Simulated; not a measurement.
Unnamed-code run on LaGa (Cm, 4 atoms in the cell): self-consistent single point.

Level of theory: LDA (PW92), default PAW files made with PBE (plane waves; the unnamed code).

The change in words: lattice scaled by 0.98; kpoints.mp_grid.grid: 6 6 6 → 5 5 5; scf.occupations.width: 0.1 eV → 0.05 eV. Reference geometry:
```
LaGa
1.0
    2.30652    -5.75041     0.00000
    2.30652     5.75041     0.00000
    0.00000     0.00000     4.27854
La Ga
2 2
Direct
  0.86046   0.13954   0.26169
  0.13954   0.86046   0.75000
  0.56722   0.43278   0.25000
  0.43278   0.56722   0.75000
```

Reference input (self-consistent single point, DFT, LDA (PW92), plane waves, default PAW files made with PBE): basis.ecutwfc = 420 eV; kpoints.mp_grid.grid = 6 6 6; hamiltonian.xc = lda; hamiltonian.pseudopotentials = {kind: paw} (the program's default PAW files); scf.occupations.method = gaussian; scf.occupations.width = 0.1 eV. This run's input differs from it in these lines:

Unnamed-code input:
```diff
@@ -3,5 +3,5 @@
   lattice:
-    - [2.306515, -5.750414, 0.000000]
-    - [2.306515, 5.750414, 0.000000]
-    - [0.000000, 0.000000, 4.278536]
+    - [2.260385, -5.635406, 0.000000]
+    - [2.260385, 5.635406, 0.000000]
+    - [0.000000, 0.000000, 4.192965]
   atoms:
@@ -14,3 +14,3 @@
 kpoints:
-  mp_grid: { grid: [6, 6, 6] }
+  mp_grid: { grid: [5, 5, 5] }
 hamiltonian:
@@ -19,3 +19,3 @@
 scf:
-  occupations: { method: gaussian, width: 0.1 }
+  occupations: { method: gaussian, width: 0.05 }
 output:
```

Output, abridged:

```
SCF iter   1: F=—  HF=-19568.566730 eV  |F-HF|=—  |Δ(HF+E_count)|=         —  Δρ=6.52e-3  dr2=7.01e-2  ethr=1.77e-3  ⟨swp⟩=5.4  Hψ=5012  notcnv=0
all-band conjugate gradients solve this SCF's bands
preconditioner: auto → Kerker (q_TF=auto, 2.388 Å⁻¹)
SCF iter   2: F=—  HF=-19568.554706 eV  |F-HF|=—  |Δ(HF+E_count)|=   1.20e-2  Δρ=3.62e-3  dr2=2.77e-2  ethr=1.46e-4  ⟨swp⟩=3.0  Hψ=1855  notcnv=0  defer=26
   [... lines left out ...]
SCF iter   4: F=—  HF=-19568.548763 eV  |F-HF|=—  |Δ(HF+E_count)|=   8.73e-5  Δρ=2.55e-4  dr2=9.81e-5  ethr=6.36e-7  ⟨swp⟩=2.0  Hψ=2000  notcnv=0  defer=26
SCF iter   5: F=—  HF=-19568.548740 eV  |F-HF|=—  |Δ(HF+E_count)|=   2.32e-5  Δρ=1.65e-4  dr2=2.44e-5  ethr=2.04e-7  ⟨swp⟩=2.0  Hψ=1756  notcnv=0  defer=26
SCF iter   6: F=—  HF=-19568.548728 eV  |F-HF|=—  |Δ(HF+E_count)|=   1.21e-5  Δρ=4.41e-5  dr2=2.49e-6  ethr=5.08e-8  ⟨swp⟩=2.0  Hψ=1590  notcnv=0  defer=26
SCF iter   7: F=-19568.548727 eV  HF=-19568.548727 eV  |F-HF|=2.83e-8  |Δ(HF+E_count)|=   6.78e-7  Δρ=8.30e-6  dr2=5.06e-8  ethr=2.08e-10  ⟨swp⟩=10.6  Hψ=6174  notcnv=0
SCF 1 converged in 7 iterations: F = -19568.548727 eV  dr2 = 5.06e-8
Free energy (F): -19568.548727 eV
Internal energy: -19568.544993 eV  (E = F + TS)
E sigma→0 (E₀):  -19568.546860 eV
Entropy (-TS):   -0.003735 eV (-0.934 meV/atom)
Fermi energy:    10.575621 eV
--- Forces (eV/Å), atoms counted from 1 ---
  atom   1  La     0.00000000     0.15359185    -0.13035779
  atom   2  La     0.00000000    -0.15031891     0.02038357
  atom   3  Ga     0.00000000     0.03188974    -0.01199718
  atom   4  Ga     0.00000000    -0.03516200     0.12196780
--- Stress (GPa, compression-positive) ---
       -2.094921       0.000000       0.000000
        0.000000      -1.430375      -0.194293
        0.000000      -0.194293      -2.342981
  P = ⅓ Tr σ = -1.9561 GPa (-19.561 kbar)
  The stress holds the Pulay correction. Without it, at fixed plane waves, as pw.x and ABINIT print it: P = -1.9672 GPa
```

The run converged in 7 iterations. Against the reference run the free energy drops by 35.9 meV/atom, the pressure goes from -4.73 to -1.96 GPa and the largest force goes from 0.134 to 0.201 eV/Å.

The starting cell comes from a database of computed structures (which also holds hypothetical and non-ambient phases and stackings), without a prior relaxation at this level. Its lattice was rescaled by up to half a per cent. One atom was moved a little off its site on purpose. For this run, on top of that: lattice scaled by 0.98. The unnamed code's pressure includes its estimate of the finite-basis (Pulay) stress.
